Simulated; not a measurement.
Cell and atoms of amorphous Zr$_{6}$Si$_{16}$O$_{44}$:

```
Zr3O22Si8
1.0
    9.74664     0.00000     0.00000
    0.00000     9.74664     0.00000
    0.00000     0.00000     9.74664
Zr Si O
6 16 44
Direct
  0.08730   0.29506   0.88722
  0.82251   0.18088   0.22094
  0.04170   0.30457   0.46871
  0.84876   0.53316   0.17000
  0.56839   0.84985   0.27655
  0.28448   0.05719   0.67592
  0.98170   0.74740   0.90499
  0.68899   0.38608   0.94749
  0.08207   0.93534   0.14111
  0.46878   0.58157   0.05787
  0.17804   0.73364   0.63990
  0.30376   0.03502   0.96521
  0.03733   0.75091   0.38064
  0.77414   0.44083   0.64478
  0.84742   0.98568   0.46748
  0.25278   0.37850   0.19418
  0.51206   0.35397   0.53871
  0.46958   0.17303   0.29424
  0.33783   0.51265   0.76295
  0.62739   0.61151   0.43949
  0.55770   0.11820   0.86650
  0.84812   0.01915   0.79054
  0.35008   0.51046   0.15300
  0.62252   0.21195   0.23812
  0.54021   0.75506   0.45029
  0.56797   0.28082   0.90940
  0.07390   0.81606   0.02621
  0.80578   0.01532   0.62617
  0.18045   0.38898   0.34432
  0.11719   0.86831   0.29096
  0.07340   0.70744   0.76960
  0.73152   0.58536   0.56854
  0.90524   0.61987   0.98556
  0.82004   0.32950   0.04016
  0.96471   0.13526   0.82225
  0.21959   0.02369   0.10578
  0.93233   0.40049   0.61470
  0.87753   0.86441   0.84528
  0.42216   0.39940   0.67120
  0.11755   0.66343   0.49795
  0.15871   0.20084   0.59562
  0.49775   0.73533   0.11626
  0.19003   0.44329   0.79950
  0.13107   0.35056   0.07881
  0.52261   0.48122   0.42874
  0.62567   0.50272   0.05662
  0.21018   0.89021   0.58968
  0.73325   0.97877   0.34079
  0.25431   0.17702   0.87885
  0.48430   0.09402   0.71962
  0.44784   0.22298   0.45634
  0.35733   0.24753   0.19712
  0.75079   0.45596   0.80938
  0.67013   0.32043   0.58748
  0.27188   0.92900   0.84286
  0.89117   0.36163   0.29707
  0.70685   0.63693   0.29210
  0.91989   0.83645   0.46555
  0.93093   0.12567   0.41275
  0.98272   0.63863   0.27094
  0.94952   0.03849   0.13855
  0.44728   0.00718   0.29650
  0.42399   0.56158   0.89815
  0.31934   0.65038   0.67183
  0.46933   0.04635   0.99218
  0.71199   0.06063   0.87835
```

Methods: PBE, scalar-relativistic without spin-orbit coupling; r2SCAN, scalar-relativistic without spin-orbit coupling; HSE06, scalar-relativistic without spin-orbit coupling. Neutral PBE cell, which sets geometry, pressure and energy: sampling: a 2×2×2 Γ-centred mesh; Fermi-Dirac width 0.02 eV; no spin polarisation. Exact exchange is cut at the faces of this 10 Å cell, which leaves hybrid gaps a finite-size error.

Preparation: random packing, a CHGNet melt and quench, and a DFT relaxation. O atoms were pushed apart under 1.9 Å during the dynamics, to hinder bonds among them. The hot cell started wider than the set density and was brought back towards it in steps. It is the lowest in DFT energy of 2 quenches. It is a model cell: composition and starting density were chosen by hand, and all elements were melted together. No dispersion term was used. Its density started from a set value of 3.07 and ended at 3.05 g/cm³. The quench (nominally 300 K/ps over its main leg) was far faster than any real one, so the model tends to hold more defects than a real film. A cell of this size samples the disorder only roughly. The volume was free in the relaxation, at fixed shape.

Give the pressure, the energy against reference phases and the spacing of the highest filled and lowest empty levels.


| Item | Value |
|---|---|
| Pressure on a 2×2×2 Γ-centred mesh | 0.05 GPa |
| Largest force and stress component on that mesh (the relaxation ran on the zone centre alone) | 0.04 eV/Å and 1.1 GPa |
| Energy relative to ZrSiO4 (I4_1/amd) + alpha cristobalite (lowest mix at this level among the phases computed, not always the ambient ones) | 0.145 eV/atom |
| Gap between localised states on a 2×2×2 Γ-centred mesh (PBE) | 4.20 eV |
| Gap between localised states at the zone centre (PBE) | 4.23 eV |
| Gap between localised states at the zone centre (r2SCAN) | 4.72 eV |
| Gap between localised states at the zone centre (HSE06) | 5.89 eV |
| Distance between the nearest levels spread over more than a fifth of the atoms or a third of the atoms of their main element (six at least) (PBE, zone centre) | 4.74 eV |

At PBE and the zone centre, how localised are the states just below and above the Fermi level (participation number: the atoms over which a state spreads)?

The highest filled state is spread over 6.1 atoms' worth, largest on O33, with weights by element (charge in smoothed Voronoi cells) O 0.96, Si 0.03, Zr 0.01. The lowest empty state is spread over 5.2 atoms' worth, largest on Zr5, with weights by element (charge in smoothed Voronoi cells) Zr 0.57, O 0.38, Si 0.04.

At PBE the levels at both edges of the gap are localised (band-tail or defect states), and the nearest spread-out levels lie 4.7 eV apart at the zone centre.

Neighbours within Zr-Zr 3.41 Å, Zr-Si 2.93 Å, Zr-O 2.64 Å, Si-Si 2.60 Å, Si-O 1.90 Å, O-O 1.58 Å count as bonded. Two cations that share two anions don't count as bonded, nor two that share one unless they lie closer than Zr-Zr 3.32 Å, Zr-Si 2.85 Å, Si-Si 2.38 Å.

Added carriers, by the program with PBE, scalar-relativistic without spin-orbit coupling on the zone centre alone. Charged cells keep the cell fixed and stand in a uniform background, with no image correction, at a width of 0.01 eV; where the count is odd the moment is locked at 1 μB, unless the neutral cell bore moments. Each starts from the undistorted neutral geometry alone. PBE's self-interaction favours spread-out carriers, so it can miss traps that a hybrid finds.

What happens at PBE when the cell takes an extra electron and the atoms relax?

Relaxation lowers the charged cell by 0.32 eV. The largest moves are O48 0.27 Å, O25 0.25 Å, Zr5 0.20 Å, Zr2 0.19 Å. The level that holds the added charge spreads over 4.4 atoms' worth, most on Zr5 (weight 0.45): a localised (trapped) carrier, which neighbours of that atom can share. Bonds broken: Zr5-O57. Made neutral again at that geometry, the cell lies +0.58 eV from the neutral start.

What happens at PBE when the cell takes a hole and the atoms relax?

Relaxation lowers the charged cell by 0.26 eV. The largest moves are O47 0.47 Å, O55 0.46 Å, O49 0.33 Å, O41 0.24 Å. The level that was emptied spreads over 3.2 atoms' worth, most on O55 (weight 0.50): a localised (trapped) carrier, which neighbours of that atom can share. No bond crosses its cut-off with a change of over 0.15 Å (metal-metal contacts aside). Made neutral again at that geometry, the cell lies +1.14 eV from the neutral start.
